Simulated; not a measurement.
WSi2: x(C) = 0.5, 12 atoms, Imm2

The parent structure is WSi$_{2}$ (space group I4/mmm, No. 139; a = 3.203 Å, c = 7.816 Å).

The other end (x = 1) is WC$_{2}$ (space group I4/mmm, No. 139; a hypothetical phase, not in the database extracts checked): 9.00 Å³/atom, gap zero; this end may not be an ambient phase.

The change: a fraction x = 0.5 of the Si sites is given to C, ordered in a cell of 12 atoms (starting symmetry Imm2) and fully relaxed.

Computed with an electronic-structure code, PBEsol, PAW, cutoff 420 eV, no spin-orbit coupling. k-mesh 12×12×12 (Γ-centred); smearing 0.05 eV (Fermi–Dirac), for the changed cell.

```tsv
quantity	base	changed	shift
volume per atom	13.36 Å³	12.48 Å³	-0.88 Å³
density	9.94 g/cm³	9.93 g/cm³	-0.01 g/cm³
band gap	zero	zero	–
mixing energy (to 0.01 eV only: unlike meshes or grids) (against an end that may be hypothetical)	–	+0.21 eV/atom	–
deviation of the volume from the linear (Vegard-type) interpolation	–	+11.7 %	–
```

Final structure:

```yaml
crystal:
  lattice:
    - [-2.07185, 2.10997, 8.56687]
    - [2.07185, -2.10997, 8.56687]
    - [2.07185, 2.10997, -8.56687]
  atoms:
    - { symbol: W, position: [0.99529, 0.99529, 0.00000] }
    - { symbol: W, position: [0.76493, 0.26493, 0.50000] }
    - { symbol: W, position: [0.52019, 0.52019, 0.00000] }
    - { symbol: W, position: [0.25629, 0.75629, 0.50000] }
    - { symbol: C, position: [0.78573, 0.78573, 0.00000] }
    - { symbol: C, position: [0.53394, 0.03394, 0.50000] }
    - { symbol: C, position: [0.32575, 0.32575, 0.00000] }
    - { symbol: Si, position: [0.09473, 0.59473, 0.50000] }
    - { symbol: Si, position: [0.66542, 0.66542, 0.00000] }
    - { symbol: Si, position: [0.40778, 0.90778, 0.50000] }
    - { symbol: C, position: [0.23747, 0.23747, 0.00000] }
    - { symbol: Si, position: [0.91247, 0.41247, 0.50000] }
```

These are small ordered cells, not random alloys; other orderings at the same x differ. Whether these cells are dynamically stable was not tested. The final runs are not spin-polarised. WC2 changed shape or symmetry markedly on relaxing and may have left the parent's structure type. Under x(C) = 0.5, 12 atoms, Imm2 the cell changed shape so far that it is another structure.
